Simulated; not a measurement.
**ZnSiP2, response to strain**

Take ZnSiP2 in the chalcopyrite structure (space group I-42d, No. 122; a = 5.3064 Å, c = 10.3798 Å) as the base. Axes: x, y, z lie along a, b, c of the conventional cell.

Strains are applied to the cell and any free atomic positions relax; under biaxial strain the out-of-plane vector relaxes too.

Computed with LDA (PAW, without spin-orbit coupling).

```json
[
 {"change": "base", "out-of-plane strain": "–", "shortest interatomic distance": "2.242 Å", "band gap": "1.11 eV"},
 {"change": "biaxial strain +0.75 %, plane normal [001], relaxed out of plane", "out-of-plane strain": "-0.72 %", "shortest interatomic distance": "2.246 Å", "band gap": "1.02 eV"},
 {"change": "biaxial strain +1.50 %, plane normal [001], relaxed out of plane", "out-of-plane strain": "-1.46 %", "shortest interatomic distance": "2.250 Å", "band gap": "0.94 eV"},
 {"change": "biaxial strain +2.25 %, plane normal [001], relaxed out of plane", "out-of-plane strain": "-2.20 %", "shortest interatomic distance": "2.254 Å", "band gap": "0.86 eV"},
 {"change": "biaxial strain +3.00 %, plane normal [001], relaxed out of plane", "out-of-plane strain": "-2.97 %", "shortest interatomic distance": "2.258 Å", "band gap": "0.79 eV"}
]
```

Stability against distortions was not tested.
